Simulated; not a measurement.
The structure below was relaxed with r2SCAN (PAW; 500 eV plane waves; without spin-orbit coupling), at pressure −2 GPa.

```
CELL_PARAMETERS angstrom
      0.00000     2.29901     2.29901
      2.29901     0.00000     2.29901
      2.29901     2.29901     0.00000
ATOMIC_POSITIONS crystal
  N  0.00000 0.00000 0.00000
  Zr 0.50000 0.50000 0.50000
```

### Question
Find the space group and the Wyckoff positions.

### Answer
Space group Fm-3m (No. 225); a = 4.598 Å, b = 4.598 Å, c = 4.598 Å, α = 90.00°, β = 90.00°, γ = 90.00°

```csv
atom,site,symmetry,x,y,z
N,4a,m-3m,0.0000,0.0000,0.0000
Zr,4b,m-3m,0.5000,0.5000,0.5000
```

### Question
Describe the coordination.

### Answer
The crystal has 8 atoms in its conventional cell. Cell: a = b = c = 4.5980 Å, α = β = γ = 90.00°. N is coordinated by 6 Zr at 2.299 Å (octahedral). Zr is coordinated by 6 N at 2.299 Å (octahedral). (Neighbours: up to the widest gap in distance over summed covalent radii, below 1.35, at either atom; cation-cation and far metal-metal contacts left out.)

Load acts through the strain it causes; cell and atoms are relaxed under it. No phonon test of stability was made. All final runs are without spin polarisation. The cell was made from ZrN in the rock salt structure (space group Fm-3m, No. 225) by this change: pressure −2 GPa.
